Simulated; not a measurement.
Data:

```yaml
crystal:
  lattice:
    - [3.22997, 0.00000, 0.00000]
    - [-1.61498, 2.79723, 0.00000]
    - [0.00000, 0.00000, 5.21435]
  atoms:
    - { symbol: Zn, position: [0.66667, 0.33333, 0.50068] }
    - { symbol: Zn, position: [0.33333, 0.66667, 0.00068] }
    - { symbol: O, position: [0.66667, 0.33333, 0.87963] }
    - { symbol: O, position: [0.33333, 0.66667, 0.37963] }
```

All values below come from r2SCAN, rigid bands (plane waves, PAW, scalar-relativistic). Condition of this run: functional r2SCAN on the same cell. How the cell was made: cell and atoms relaxed with PBEsol.

### Question
What conductivity effective mass do dilute electrons have at 300 K?

### Answer
0.21 mₑ.

### Question
What conductivity effective mass do dilute holes have at 300 K?

### Answer
1.63 (x), 1.63 (y), 2.7 (z) mₑ.

### Question
And the band gap?

### Answer
1.24 eV at this level; semilocal functionals usually fall short of the measured gap.

Rigid bands, one relaxation time for all states, no polarons. Spin-orbit coupling is left out; where it splits the top of the valence band it changes the hole mass and slightly shifts the gap. Geometry: cell and atoms relaxed with PBEsol.
